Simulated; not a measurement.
Cell and atoms of liquid or glassy (it is in mid-quench) Si90O36N96: The frame is taken from the quench, at a set temperature of 2392 K (mean kinetic temperature of the ramp that ends there 2583 K), run with the CHGNet potential and a short-range wall. O and N atoms were pushed apart under 1.9 Å during the dynamics, to hinder bonds among them. The volume is set by the preparation, not predicted. It is a model cell: composition and starting density were chosen by hand, and all elements were melted together. Levels lie close to the Fermi energy in this frame, and no moments were tried. The stretch lasted under a few ps.

```yaml
crystal:
  lattice:
    - [13.80432, 0.00000, 0.00000]
    - [0.00000, 13.80432, 0.00000]
    - [0.00000, 0.00000, 13.80432]
  atoms:
    - { symbol: Si, position: [0.09183, 0.60386, 0.04853] }
    - { symbol: Si, position: [0.59144, 0.89127, 0.01502] }
    - { symbol: Si, position: [0.11945, 0.79996, 0.72981] }
    - { symbol: Si, position: [0.99442, 0.46234, 0.08275] }
    - { symbol: Si, position: [0.39761, 0.44983, 0.67898] }
    - { symbol: Si, position: [0.67244, 0.89368, 0.66735] }
    - { symbol: Si, position: [0.76140, 0.78276, 0.48048] }
    - { symbol: Si, position: [0.60275, 0.09364, 0.89843] }
    - { symbol: Si, position: [0.31426, 0.36265, 0.48046] }
    - { symbol: Si, position: [0.94085, 0.11456, 0.32143] }
    - { symbol: Si, position: [0.97049, 0.00131, 0.02498] }
    - { symbol: Si, position: [0.44419, 0.06308, 0.37545] }
    - { symbol: Si, position: [0.89184, 0.53711, 0.19258] }
    - { symbol: Si, position: [0.60766, 0.56735, 0.86381] }
    - { symbol: Si, position: [0.94163, 0.20887, 0.48131] }
    - { symbol: Si, position: [0.24518, 0.95357, 0.85575] }
    - { symbol: Si, position: [0.63136, 0.41012, 0.73110] }
    - { symbol: Si, position: [0.53179, 0.32632, 0.93419] }
    - { symbol: Si, position: [0.50466, 0.78889, 0.32194] }
    - { symbol: Si, position: [0.86471, 0.71981, 0.30975] }
    - { symbol: Si, position: [0.28192, 0.68622, 0.04084] }
    - { symbol: Si, position: [0.18724, 0.45408, 0.60169] }
    - { symbol: Si, position: [0.86308, 0.23836, 0.76201] }
    - { symbol: Si, position: [0.73034, 0.08577, 0.26650] }
    - { symbol: Si, position: [0.82668, 0.99611, 0.80259] }
    - { symbol: Si, position: [0.02520, 0.85559, 0.19966] }
    - { symbol: Si, position: [0.63840, 0.29801, 0.36674] }
    - { symbol: Si, position: [0.02313, 0.01229, 0.53431] }
    - { symbol: Si, position: [0.17562, 0.24143, 0.18631] }
    - { symbol: Si, position: [0.98621, 0.69758, 0.48224] }
    - { symbol: Si, position: [0.43007, 0.80385, 0.13459] }
    - { symbol: Si, position: [0.82734, 0.14611, 0.10242] }
    - { symbol: Si, position: [0.72060, 0.26157, 0.99692] }
    - { symbol: Si, position: [0.35034, 0.43054, 0.25756] }
    - { symbol: Si, position: [0.78103, 0.55151, 0.38819] }
    - { symbol: Si, position: [0.99488, 0.19346, 0.91010] }
    - { symbol: Si, position: [0.10370, 0.61475, 0.64451] }
    - { symbol: Si, position: [0.76405, 0.49495, 0.01254] }
    - { symbol: Si, position: [0.14853, 0.25069, 0.77264] }
    - { symbol: Si, position: [0.66780, 0.52329, 0.21036] }
    - { symbol: Si, position: [0.43485, 0.11164, 0.00290] }
    - { symbol: Si, position: [0.47217, 0.25094, 0.22578] }
    - { symbol: Si, position: [0.79216, 0.96203, 0.99174] }
    - { symbol: Si, position: [0.32120, 0.22959, 0.61872] }
    - { symbol: Si, position: [0.93535, 0.82917, 0.85537] }
    - { symbol: Si, position: [0.50084, 0.65790, 0.65529] }
    - { symbol: Si, position: [0.49623, 0.59984, 0.22574] }
    - { symbol: Si, position: [0.43750, 0.34006, 0.05678] }
    - { symbol: Si, position: [0.37205, 0.53311, 0.89306] }
    - { symbol: Si, position: [0.18210, 0.68831, 0.44919] }
    - { symbol: Si, position: [0.91025, 0.43812, 0.75975] }
    - { symbol: Si, position: [0.23295, 0.41673, 0.06704] }
    - { symbol: Si, position: [0.02093, 0.30421, 0.62053] }
    - { symbol: Si, position: [0.27903, 0.67615, 0.68284] }
    - { symbol: Si, position: [0.56643, 0.89089, 0.47570] }
    - { symbol: Si, position: [0.31300, 0.02509, 0.18317] }
    - { symbol: Si, position: [0.34525, 0.83055, 0.49090] }
    - { symbol: Si, position: [0.19788, 0.49134, 0.34375] }
    - { symbol: Si, position: [0.43413, 0.83789, 0.67899] }
    - { symbol: Si, position: [0.00996, 0.12333, 0.74153] }
    - { symbol: Si, position: [0.59068, 0.63938, 0.44518] }
    - { symbol: Si, position: [0.31637, 0.07465, 0.48608] }
    - { symbol: Si, position: [0.74577, 0.55242, 0.72033] }
    - { symbol: Si, position: [0.10981, 0.31018, 0.41711] }
    - { symbol: Si, position: [0.00544, 0.65279, 0.81957] }
    - { symbol: Si, position: [0.44156, 0.94300, 0.85324] }
    - { symbol: Si, position: [0.51176, 0.05084, 0.66681] }
    - { symbol: Si, position: [0.16933, 0.01324, 0.63596] }
    - { symbol: Si, position: [0.89505, 0.32103, 0.94720] }
    - { symbol: Si, position: [0.89725, 0.52167, 0.57822] }
    - { symbol: Si, position: [0.10401, 0.87615, 0.96281] }
    - { symbol: Si, position: [0.65825, 0.19050, 0.71743] }
    - { symbol: Si, position: [0.30807, 0.36325, 0.87971] }
    - { symbol: Si, position: [0.00633, 0.34647, 0.25521] }
    - { symbol: Si, position: [0.57788, 0.65295, 0.03050] }
    - { symbol: Si, position: [0.59072, 0.80181, 0.83556] }
    - { symbol: Si, position: [0.27754, 0.76101, 0.89757] }
    - { symbol: Si, position: [0.17049, 0.84106, 0.35437] }
    - { symbol: Si, position: [0.21112, 0.84607, 0.14154] }
    - { symbol: Si, position: [0.70906, 0.85532, 0.30190] }
    - { symbol: Si, position: [0.81162, 0.26751, 0.36704] }
    - { symbol: Si, position: [0.52261, 0.96014, 0.22161] }
    - { symbol: Si, position: [0.54089, 0.43066, 0.50399] }
    - { symbol: Si, position: [0.48149, 0.21905, 0.55686] }
    - { symbol: Si, position: [0.58447, 0.13721, 0.11633] }
    - { symbol: Si, position: [0.08072, 0.24907, 0.04653] }
    - { symbol: Si, position: [0.84755, 0.92440, 0.64747] }
    - { symbol: Si, position: [0.78526, 0.37840, 0.53372] }
    - { symbol: Si, position: [0.60715, 0.12357, 0.45370] }
    - { symbol: Si, position: [0.30597, 0.14470, 0.79195] }
    - { symbol: O, position: [0.22883, 0.04761, 0.54610] }
    - { symbol: O, position: [0.92364, 0.96917, 0.56923] }
    - { symbol: O, position: [0.32358, 0.12014, 0.39371] }
    - { symbol: O, position: [0.90650, 0.71499, 0.86196] }
    - { symbol: O, position: [0.67660, 0.83502, 0.75872] }
    - { symbol: O, position: [0.49222, 0.55194, 0.91428] }
    - { symbol: O, position: [0.22177, 0.95563, 0.19593] }
    - { symbol: O, position: [0.74756, 0.75670, 0.24837] }
    - { symbol: O, position: [0.28609, 0.25305, 0.52021] }
    - { symbol: O, position: [0.59515, 0.29212, 0.72764] }
    - { symbol: O, position: [0.25693, 0.46422, 0.19013] }
    - { symbol: O, position: [0.24275, 0.12964, 0.20714] }
    - { symbol: O, position: [0.53890, 0.53591, 0.45712] }
    - { symbol: O, position: [0.54713, 0.39911, 0.02067] }
    - { symbol: O, position: [0.76401, 0.33759, 0.29633] }
    - { symbol: O, position: [0.38061, 0.06991, 0.09695] }
    - { symbol: O, position: [0.17841, 0.23810, 0.35802] }
    - { symbol: O, position: [0.75183, 0.96164, 0.25985] }
    - { symbol: O, position: [0.54770, 0.69577, 0.55253] }
    - { symbol: O, position: [0.20165, 0.63842, 0.10604] }
    - { symbol: O, position: [0.69175, 0.49539, 0.32584] }
    - { symbol: O, position: [0.85076, 0.59093, 0.66333] }
    - { symbol: O, position: [0.06547, 0.64433, 0.92661] }
    - { symbol: O, position: [0.19655, 0.31392, 0.87882] }
    - { symbol: O, position: [0.70932, 0.90451, 0.04669] }
    - { symbol: O, position: [0.51697, 0.46736, 0.67727] }
    - { symbol: O, position: [0.95923, 0.77425, 0.23710] }
    - { symbol: O, position: [0.44508, 0.37641, 0.46818] }
    - { symbol: O, position: [0.97999, 0.53329, 0.80573] }
    - { symbol: O, position: [0.42120, 0.28997, 0.64507] }
    - { symbol: O, position: [0.12985, 0.89538, 0.65972] }
    - { symbol: O, position: [0.43585, 0.50735, 0.27002] }
    - { symbol: O, position: [0.41216, 0.80229, 0.25232] }
    - { symbol: O, position: [0.59611, 0.41645, 0.84742] }
    - { symbol: O, position: [0.73347, 0.38165, 0.99448] }
    - { symbol: O, position: [0.80161, 0.49074, 0.80526] }
    - { symbol: N, position: [0.22259, 0.27780, 0.06904] }
    - { symbol: N, position: [0.18624, 0.96157, 0.95952] }
    - { symbol: N, position: [0.54862, 0.68242, 0.32597] }
    - { symbol: N, position: [0.01741, 0.57764, 0.55099] }
    - { symbol: N, position: [0.75144, 0.99641, 0.70132] }
    - { symbol: N, position: [0.25078, 0.78796, 0.42266] }
    - { symbol: N, position: [0.05824, 0.83405, 0.84097] }
    - { symbol: N, position: [0.72405, 0.04756, 0.89530] }
    - { symbol: N, position: [0.33201, 0.65510, 0.92409] }
    - { symbol: N, position: [0.17897, 0.77446, 0.98929] }
    - { symbol: N, position: [0.39392, 0.58648, 0.66227] }
    - { symbol: N, position: [0.58383, 0.86679, 0.27323] }
    - { symbol: N, position: [0.31230, 0.77409, 0.12808] }
    - { symbol: N, position: [0.29860, 0.40381, 0.36176] }
    - { symbol: N, position: [0.61370, 0.06808, 0.22370] }
    - { symbol: N, position: [0.09271, 0.40584, 0.33619] }
    - { symbol: N, position: [0.88177, 0.89691, 0.76275] }
    - { symbol: N, position: [0.50476, 0.19070, 0.41242] }
    - { symbol: N, position: [0.10014, 0.93004, 0.46619] }
    - { symbol: N, position: [0.41571, 0.96288, 0.72950] }
    - { symbol: N, position: [0.90321, 0.91270, 0.95350] }
    - { symbol: N, position: [0.54833, 0.91843, 0.60873] }
    - { symbol: N, position: [0.01893, 0.30564, 0.95481] }
    - { symbol: N, position: [0.70822, 0.16240, 0.37433] }
    - { symbol: N, position: [0.59217, 0.14893, 0.59677] }
    - { symbol: N, position: [0.05731, 0.28626, 0.15264] }
    - { symbol: N, position: [0.23610, 0.59562, 0.37219] }
    - { symbol: N, position: [0.57746, 0.10952, 0.77477] }
    - { symbol: N, position: [0.04950, 0.89195, 0.07880] }
    - { symbol: N, position: [0.45283, 0.21256, 0.09401] }
    - { symbol: N, position: [0.61703, 0.23246, 0.92947] }
    - { symbol: N, position: [0.06051, 0.07015, 0.64981] }
    - { symbol: N, position: [0.83242, 0.14637, 0.23561] }
    - { symbol: N, position: [0.90746, 0.12800, 0.81396] }
    - { symbol: N, position: [0.40116, 0.11889, 0.60016] }
    - { symbol: N, position: [0.64645, 0.61623, 0.75985] }
    - { symbol: N, position: [0.58779, 0.56959, 0.14562] }
    - { symbol: N, position: [0.56335, 0.29833, 0.28569] }
    - { symbol: N, position: [0.84520, 0.23854, 0.03137] }
    - { symbol: N, position: [0.33780, 0.89424, 0.89422] }
    - { symbol: N, position: [0.94277, 0.41522, 0.18865] }
    - { symbol: N, position: [0.09124, 0.17347, 0.84055] }
    - { symbol: N, position: [0.24685, 0.04512, 0.75638] }
    - { symbol: N, position: [0.23458, 0.20313, 0.70927] }
    - { symbol: N, position: [0.78619, 0.55395, 0.12400] }
    - { symbol: N, position: [0.23587, 0.76201, 0.76675] }
    - { symbol: N, position: [0.37179, 0.94459, 0.46270] }
    - { symbol: N, position: [0.01575, 0.11116, 0.00552] }
    - { symbol: N, position: [0.02017, 0.02706, 0.25439] }
    - { symbol: N, position: [0.41473, 0.01264, 0.26766] }
    - { symbol: N, position: [0.12658, 0.48801, 0.02821] }
    - { symbol: N, position: [0.92278, 0.22115, 0.64781] }
    - { symbol: N, position: [0.89582, 0.77404, 0.43351] }
    - { symbol: N, position: [0.72693, 0.65501, 0.44442] }
    - { symbol: N, position: [0.06467, 0.72606, 0.40238] }
    - { symbol: N, position: [0.83023, 0.26554, 0.49361] }
    - { symbol: N, position: [0.76907, 0.23183, 0.69234] }
    - { symbol: N, position: [0.77270, 0.82338, 0.59569] }
    - { symbol: N, position: [0.65448, 0.35528, 0.46975] }
    - { symbol: N, position: [0.45781, 0.80460, 0.43464] }
    - { symbol: N, position: [0.11407, 0.33911, 0.68385] }
    - { symbol: N, position: [0.95131, 0.97086, 0.28767] }
    - { symbol: N, position: [0.34732, 0.80088, 0.61237] }
    - { symbol: N, position: [0.54926, 0.89278, 0.89548] }
    - { symbol: N, position: [0.40614, 0.34874, 0.17677] }
    - { symbol: N, position: [0.87296, 0.59929, 0.30984] }
    - { symbol: N, position: [0.41243, 0.30925, 0.92587] }
    - { symbol: N, position: [0.02542, 0.27564, 0.49768] }
    - { symbol: N, position: [0.46410, 0.68272, 0.09041] }
    - { symbol: N, position: [0.49499, 0.91239, 0.09205] }
    - { symbol: N, position: [0.05193, 0.69086, 0.72098] }
    - { symbol: N, position: [0.71481, 0.46014, 0.64921] }
    - { symbol: N, position: [0.30789, 0.41190, 0.60493] }
    - { symbol: N, position: [0.89935, 0.32097, 0.82853] }
    - { symbol: N, position: [0.31012, 0.44874, 0.96988] }
    - { symbol: N, position: [0.68422, 0.18141, 0.07926] }
    - { symbol: N, position: [0.55149, 0.05512, 0.00534] }
    - { symbol: N, position: [0.94331, 0.09733, 0.44063] }
    - { symbol: N, position: [0.89738, 0.43875, 0.00227] }
    - { symbol: N, position: [0.99736, 0.57349, 0.12324] }
    - { symbol: N, position: [0.95487, 0.24640, 0.32861] }
    - { symbol: N, position: [0.15592, 0.80695, 0.23252] }
    - { symbol: N, position: [0.61596, 0.76261, 0.96856] }
    - { symbol: N, position: [0.35062, 0.44415, 0.79669] }
    - { symbol: N, position: [0.19316, 0.63565, 0.56898] }
    - { symbol: N, position: [0.17141, 0.41082, 0.48266] }
    - { symbol: N, position: [0.67818, 0.57138, 0.96179] }
    - { symbol: N, position: [0.91709, 0.42552, 0.63688] }
    - { symbol: N, position: [0.85402, 0.04069, 0.06435] }
    - { symbol: N, position: [0.41792, 0.08778, 0.87889] }
    - { symbol: N, position: [0.55556, 0.01452, 0.43646] }
    - { symbol: N, position: [0.67312, 0.84945, 0.41405] }
    - { symbol: N, position: [0.84474, 0.47844, 0.47134] }
    - { symbol: N, position: [0.17365, 0.53384, 0.69547] }
    - { symbol: N, position: [0.17580, 0.95427, 0.39461] }
    - { symbol: N, position: [0.49378, 0.75086, 0.74052] }
```

Level of theory: PBE, scalar-relativistic without spin-orbit coupling (plane waves to 420 eV, PAW). Sampling: the zone centre alone; Fermi-Dirac width 0.1 eV; no spin polarisation. One k-point is coarse where levels lie close to the Fermi energy, as here: forces can move by some tenths of an eV/Å on a denser mesh.

What static pressure (without the ions' kinetic part) does the frame have on this sampling and cutoff?

1.63 GPa

Predict the force on each atom.


```csv
atom,Fx,Fy,Fz
Si1,1.56,0.79,-2.47
Si2,-0.28,-0.97,-0.88
Si3,-0.08,0.93,3.21
Si4,1.44,-3.55,-4.22
Si5,-1.06,2.57,1.23
Si6,1.09,3.22,-5.34
Si7,2.28,-1.89,-0.62
Si8,1.85,1.95,-1.13
Si9,-1.51,4.44,-0.50
Si10,1.23,-0.05,-3.99
Si11,-0.10,-1.11,1.50
Si12,-0.29,0.05,1.79
Si13,0.47,1.02,0.68
Si14,-1.07,-3.47,0.94
Si15,-7.17,-2.68,-0.05
Si16,-2.06,4.02,-1.86
Si17,-3.59,-3.37,-1.83
Si18,4.85,-1.15,-7.25
Si19,-2.59,2.14,1.79
Si20,1.50,4.06,-1.12
Si21,0.00,1.67,2.08
Si22,1.30,-2.06,0.90
Si23,-2.75,-5.63,-7.12
Si24,-1.59,-2.20,1.50
Si25,-4.55,4.81,2.70
Si26,1.70,1.49,0.72
Si27,2.99,-1.24,-0.37
Si28,0.08,0.51,-3.79
Si29,4.36,-3.35,3.06
Si30,-0.75,-1.16,1.34
Si31,0.62,-1.61,-1.19
Si32,-3.20,1.72,3.79
Si33,-1.60,0.61,0.76
Si34,0.97,-2.03,-1.79
Si35,0.89,0.94,1.11
Si36,0.01,-4.76,0.43
Si37,-2.72,-2.56,-2.34
Si38,3.10,-0.22,0.45
Si39,1.08,7.09,0.39
Si40,6.37,-2.41,-0.06
Si41,0.06,-0.43,-0.47
Si42,-1.28,-0.34,0.40
Si43,-1.31,3.14,-1.52
Si44,0.11,-2.24,8.87
Si45,0.07,1.35,-0.09
Si46,-0.91,-1.65,1.13
Si47,-0.32,1.94,-0.06
Si48,-1.41,-0.48,2.39
Si49,-0.33,-0.14,-0.09
Si50,0.88,-4.32,-1.84
Si51,-0.29,3.80,3.20
Si52,-2.70,1.55,0.15
Si53,-2.98,0.11,-0.24
Si54,1.55,-2.15,-4.28
Si55,-3.35,1.45,-0.64
Si56,0.22,6.00,1.65
Si57,1.42,1.62,-1.61
Si58,-1.98,-4.34,2.77
Si59,1.72,5.70,0.83
Si60,-0.30,2.80,-0.55
Si61,0.38,2.24,-0.69
Si62,3.36,-9.06,8.09
Si63,2.96,1.26,-0.89
Si64,2.29,3.93,-0.29
Si65,-2.15,-4.35,6.69
Si66,-0.47,3.79,-0.51
Si67,-1.02,-0.05,0.93
Si68,0.98,-1.67,5.03
Si69,0.59,5.28,6.42
Si70,3.00,4.95,-2.50
Si71,1.78,-2.54,-0.63
Si72,-1.45,0.89,-2.33
Si73,-0.87,-1.82,-0.49
Si74,2.45,-1.88,3.26
Si75,1.04,0.29,0.81
Si76,0.56,-4.44,-0.43
Si77,-2.02,4.05,-4.01
Si78,-2.13,-1.09,-1.40
Si79,2.46,1.53,-3.64
Si80,-2.18,3.00,-4.29
Si81,3.13,-3.99,0.51
Si82,1.40,1.77,-1.60
Si83,2.28,-2.38,0.60
Si84,2.36,-1.69,-0.66
Si85,-2.10,-2.26,0.24
Si86,1.62,-0.72,-3.39
Si87,-1.34,-1.76,-2.62
Si88,-2.06,-0.22,0.54
Si89,0.34,0.59,0.99
Si90,2.47,-0.98,2.56
O91,-3.61,0.62,2.43
O92,-2.45,-2.29,1.74
O93,2.82,4.04,-8.48
O94,-0.13,0.24,-0.95
O95,-1.22,-3.71,5.58
O96,0.52,1.55,-0.96
O97,1.81,-0.81,-2.35
O98,3.29,-0.03,1.82
O99,-1.78,-0.17,-6.49
O100,0.40,2.01,-0.68
O101,-0.55,-0.39,-1.91
O102,-1.07,1.87,-0.88
O103,0.39,0.27,-0.25
O104,-2.28,-0.39,3.16
O105,-2.30,1.11,-0.40
O106,-2.53,-3.20,-0.30
O107,-0.73,-1.03,-1.57
O108,0.60,-0.19,1.69
O109,1.45,-1.30,-0.33
O110,-2.90,-2.25,-0.05
O111,0.39,2.11,-0.32
O112,-2.44,1.71,-0.38
O113,0.22,-0.63,1.69
O114,1.84,0.15,-2.43
O115,-2.00,-0.50,0.44
O116,1.88,-1.64,-0.54
O117,-4.26,-3.88,1.19
O118,-1.36,-1.06,0.39
O119,-0.64,-1.28,-1.26
O120,1.87,-0.41,-0.12
O121,0.63,-0.12,-0.08
O122,1.94,3.58,-0.44
O123,0.70,0.46,0.03
O124,0.65,2.26,-0.48
O125,-1.51,-1.48,-0.35
O126,0.91,-1.00,0.78
N127,-1.74,1.70,0.64
N128,-1.25,2.13,-0.63
N129,1.10,-7.10,-0.53
N130,-3.16,1.88,-0.50
N131,0.18,-0.95,-3.20
N132,1.50,-1.97,1.95
N133,0.04,1.18,1.23
N134,3.53,-3.14,1.02
N135,-0.70,-0.66,1.18
N136,2.84,-0.49,-0.54
N137,-0.60,2.68,0.84
N138,0.14,1.19,-1.59
N139,-0.60,1.09,-3.22
N140,0.21,-0.05,-0.45
N141,-3.23,-0.16,-3.04
N142,-2.80,-0.41,-3.71
N143,2.16,-1.56,0.76
N144,-0.26,-1.30,3.63
N145,-0.12,2.10,-0.32
N146,3.49,-2.01,-0.13
N147,-0.59,-0.42,-1.90
N148,2.83,-0.91,0.33
N149,1.29,-1.13,1.52
N150,-0.34,0.46,0.72
N151,-0.53,-0.44,-1.27
N152,0.40,-1.01,5.01
N153,-1.21,2.84,1.03
N154,-0.11,-1.61,-1.50
N155,-1.95,1.50,0.52
N156,4.36,-0.41,-2.16
N157,-0.37,0.16,-1.73
N158,0.96,-1.53,-2.67
N159,0.87,-0.78,-1.32
N160,-0.17,-2.20,1.58
N161,-0.68,1.49,-1.65
N162,-0.94,-0.01,-0.46
N163,-2.56,1.66,-1.87
N164,-2.10,1.78,-4.90
N165,0.02,2.55,-3.90
N166,2.47,-5.25,0.89
N167,-3.23,3.98,-0.91
N168,-2.03,-3.20,-3.79
N169,-2.30,-5.34,0.55
N170,3.41,1.10,-4.34
N171,-1.81,-1.50,2.70
N172,0.42,-1.07,1.77
N173,-1.16,6.87,0.73
N174,1.45,3.19,-0.17
N175,-1.29,2.18,1.01
N176,0.99,-1.19,-2.12
N177,-0.95,-4.42,1.69
N178,6.43,-0.16,1.51
N179,-5.03,-0.99,-1.06
N180,-2.38,-0.08,0.70
N181,5.52,0.85,-0.39
N182,-0.69,1.70,-1.48
N183,-3.56,-0.72,1.60
N184,-0.96,3.09,1.67
N185,-0.19,2.18,2.87
N186,4.24,0.81,0.92
N187,0.02,0.19,1.02
N188,2.39,-1.44,-2.24
N189,-2.07,-2.96,-1.57
N190,-2.96,4.88,-0.77
N191,-1.26,1.82,0.70
N192,-0.64,-2.27,-1.42
N193,0.88,-1.27,1.33
N194,7.26,5.11,3.73
N195,0.71,0.44,1.84
N196,-0.49,-2.74,3.42
N197,1.16,4.15,-2.67
N198,-2.21,-2.82,-1.56
N199,-0.31,0.39,-1.78
N200,0.86,5.84,-0.62
N201,0.26,1.84,2.73
N202,5.47,0.29,2.30
N203,0.47,1.02,1.80
N204,1.20,-2.05,2.36
N205,-0.99,0.69,-1.21
N206,-1.76,3.78,1.54
N207,-1.61,1.01,0.42
N208,-6.47,-1.53,4.24
N209,-0.78,-2.08,0.37
N210,0.96,1.76,0.31
N211,3.15,5.57,-2.36
N212,1.16,-0.65,2.35
N213,-0.97,0.62,0.91
N214,1.65,-6.64,2.18
N215,1.39,-3.98,-0.53
N216,-1.29,-1.62,0.99
N217,-0.47,-1.48,-1.26
N218,1.84,-1.44,6.12
N219,-2.03,-0.05,0.37
N220,0.16,-2.08,2.49
N221,-3.32,2.03,1.72
N222,1.51,0.70,1.88
```
(forces in eV/Å)
